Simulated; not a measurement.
```xyz
16
Lattice="0.0010 5.5882 5.5880 5.5882 0.0010 5.5880 5.5891 5.5891 0.0000" Properties=species:S:1:pos:R:3 pbc="T T T"
Zn    -0.0050    -0.0778    -0.0003
Zn     2.7996     2.8724    -0.0003
Zn     2.7540    -0.0396     2.8381
Zn     5.6209     2.8273     2.7535
Zn     0.0405     2.8341     2.8381
Zn     2.7628     5.5565     2.7535
Zn     2.7167     2.7895     5.5878
Zn     5.6670     5.5942     5.5878
Se     1.3973     1.3973     1.3905
S      4.1919     4.1919     1.3997
Se     4.1957     1.4021     4.1913
S      6.9802     4.1866     4.1914
S      1.4035     4.1971     4.1914
Se     4.1880     6.9816     4.1913
Se     4.1919     4.1919     6.9785
S      6.9864     6.9864     6.9877
```

The mixing enthalpy is taken against the end members in the zinc blende type, relaxed in the same cell and mesh.

Method: PBE (plane waves to 420 eV, PAW). Spin–orbit coupling is left out; PBE gaps are too small against experiment. Its k-point mesh 4×4×4, Fermi–Dirac width 0.01 eV.

Task: Give the composition and order of this alloy cell, and its volume, bond lengths, mixing enthalpy and gap.

Result: A 16-atom cell of Zn(S,Se) started in the zinc blende structure, site fractions S 0.500, Se 0.500, short-range order -0.17 in the first shell of the mixed sites (0 is random, a negative value favours unlike neighbours), space group Ima2 at the end, an ordered arrangement that its symmetry holds.
- volume per atom = 21.81 Å³
- S–Zn bonds = 2.381 Å on average, from 2.355 to 2.401 (16)
- Se–Zn bonds = 2.460 Å on average, from 2.447 to 2.476 (16)
- mixing enthalpy per site of the mixed sublattice = 23 meV
- departure of the mean lattice parameter from Vegard's line = under 0.15 %, inside the noise of the relaxations
- PBE gap over the mesh and listed points off it = 1.42 eV
- gap bowing from this cell (PBE) = 0.6 eV
